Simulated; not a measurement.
Base system: ZrO$_{2}$ (space group P4_2/nmc, No. 137; a = 3.621 Å, c = 5.284 Å). Axes: x, y, z lie along a, b, c of the conventional cell.

The values are results of plane-wave PAW DFT at the PBE level (unnamed code 420 eV), no spin-orbit coupling, earlier PAW set, not measurements.

Strains are applied to the cell and any free atomic positions relax; under biaxial strain the out-of-plane vector relaxes too; under stress the whole cell relaxes.

One change was made to it. Results:

The electron mass becomes 2.3 mₑ out of plane, 0.56 mₑ in plane (at Γ) (base: 2.3 mₑ along c, 0.61 mₑ across (at Γ)); the band gap falls by 0.73 eV to 3.31 eV; the volume per atom increases by 0.758 Å³ to 12.30 Å³.

Which change produced these results?
(A) uniaxial strain ε_yy = +2.10 %
(B) uniaxial stress, 5 GPa tension along z
(C) biaxial strain +3.89 %, plane normal [001], relaxed out of plane

C, biaxial strain +3.89 %, plane normal [001], relaxed out of plane. For comparison, the band gap in the other runs: uniaxial strain ε_yy = +2.10 % gives 3.87 eV; uniaxial stress, 5 GPa tension along z gives 4.14 eV.

Masses are band curvatures over ±0.01 Å⁻¹ around the edge. Stability under load was not tested beyond the relaxation. This is not the structure that ZrO2 has at room temperature and ambient pressure.
